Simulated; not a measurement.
System: Li vacancy in Li2S (Fm-3m) (charge state -1). Computed with PBE, PAW (plane waves to 420 eV).

Settings: 96 host sites, the relaxed PBE lattice, the Γ point alone, smearing 0.01 eV, spin-restricted, no image-charge correction. No zero-point or tunnelling terms. The charge state is imposed; whether it is stable for some Fermi level was not computed. Forms of the defect that were not tried may lie lower.

One image of a converged migration path:

```
CELL_PARAMETERS angstrom
     11.41079     0.00000     0.00000
      0.00000    11.41079     0.00000
      0.00000     0.00000    11.41079
ATOMIC_POSITIONS crystal
  Li 0.12456 0.12458 0.86753
  Li 0.12449 0.62480 0.37495
  Li 0.12435 0.62457 0.87524
  Li 0.62443 0.12481 0.37492
  Li 0.62451 0.12469 0.87522
  Li 0.62446 0.62474 0.37491
  Li 0.62451 0.62474 0.87509
  Li 0.12596 0.36280 0.37346
  Li 0.12363 0.37366 0.87451
  Li 0.12291 0.88694 0.37337
  Li 0.12549 0.87555 0.87462
  Li 0.62541 0.37415 0.37527
  Li 0.62457 0.37487 0.87526
  Li 0.62333 0.87543 0.37528
  Li 0.62462 0.87458 0.87514
  S  0.00019 0.00036 0.99981
  S  0.98898 0.98952 0.50259
  S  0.99886 0.50057 0.99868
  S  0.00025 0.49908 0.50001
  S  0.50043 0.99903 0.99880
  S  0.49867 0.00041 0.49990
  S  0.49977 0.49994 0.00003
  S  0.50144 0.50178 0.50036
  Li 0.12174 0.37407 0.12454
  Li 0.12844 0.37343 0.62561
  Li 0.12726 0.87525 0.12450
  Li 0.12062 0.87659 0.62562
  Li 0.62389 0.37464 0.12529
  Li 0.62618 0.37423 0.62481
  Li 0.62501 0.87489 0.12523
  Li 0.62283 0.87525 0.62472
  Li 0.12460 0.12475 0.13955
  Li 0.12356 0.12565 0.57419
  Li 0.12462 0.62470 0.12486
  Li 0.12464 0.62496 0.62488
  Li 0.62456 0.12475 0.12485
  Li 0.62432 0.12471 0.62492
  Li 0.62472 0.62477 0.12543
  Li 0.62449 0.62469 0.62536
  S  0.99401 0.25526 0.24527
  S  0.99920 0.25000 0.74695
  S  0.99918 0.74953 0.24910
  S  0.99880 0.74853 0.75157
  S  0.49968 0.25000 0.24909
  S  0.50073 0.25044 0.75157
  S  0.50053 0.74868 0.24974
  S  0.49975 0.74952 0.75019
  Li 0.37391 0.12186 0.12463
  Li 0.37266 0.12851 0.62582
  Li 0.37450 0.62410 0.12529
  Li 0.37404 0.62638 0.62476
  Li 0.87514 0.12766 0.12474
  Li 0.87572 0.12095 0.62566
  Li 0.87475 0.62537 0.12520
  Li 0.87513 0.62319 0.62478
  Li 0.37329 0.37351 0.12479
  Li 0.37801 0.37827 0.62700
  Li 0.37554 0.87359 0.12418
  Li 0.37313 0.87600 0.62433
  Li 0.87343 0.37580 0.12421
  Li 0.87579 0.37356 0.62422
  Li 0.87564 0.87611 0.12488
  Li 0.87088 0.87122 0.62692
  S  0.25500 0.99415 0.24511
  S  0.24997 0.99926 0.74733
  S  0.24968 0.49997 0.24907
  S  0.25026 0.50108 0.75159
  S  0.74923 0.99951 0.24910
  S  0.74815 0.99907 0.75151
  S  0.74859 0.50070 0.24974
  S  0.74934 0.49987 0.75021
  Li 0.37706 0.37742 0.37489
  Li 0.37380 0.37396 0.87631
  Li 0.37368 0.87556 0.37304
  Li 0.37409 0.87494 0.87353
  Li 0.87521 0.37400 0.37321
  Li 0.87488 0.37417 0.87340
  Li 0.87169 0.87201 0.37503
  Li 0.87527 0.87539 0.87640
  Li 0.36216 0.12618 0.37355
  Li 0.37363 0.12368 0.87473
  Li 0.37380 0.62582 0.37528
  Li 0.37461 0.62458 0.87521
  Li 0.88644 0.12326 0.37346
  Li 0.87553 0.12554 0.87467
  Li 0.87511 0.62362 0.37517
  Li 0.87435 0.62464 0.87517
  S  0.24883 0.24902 0.99982
  S  0.25972 0.26013 0.50264
  S  0.25017 0.74873 0.99880
  S  0.24880 0.75059 0.49996
  S  0.74860 0.25031 0.99873
  S  0.75013 0.24913 0.49995
  S  0.74930 0.74952 0.99999
  S  0.74741 0.74759 0.50045
```
Cell charge -1.

Which atoms (counted from 1) feel the largest forces?


| atom | element | Fx | Fy | Fz (eV/Å) |
|---|---|---|---|---|
| 33 | Li | 0.00 | -0.01 | 0.30 |
| 17 | S | 0.03 | 0.03 | 0.02 |
| 89 | S | -0.03 | -0.03 | 0.01 |
| 8 | Li | -0.01 | -0.03 | 0.00 |
| 84 | Li | 0.03 | 0.01 | 0.00 |
| 10 | Li | 0.00 | 0.03 | 0.00 |
| 40 | S | -0.01 | 0.01 | -0.02 |
| 49 | Li | 0.02 | 0.01 | -0.02 |
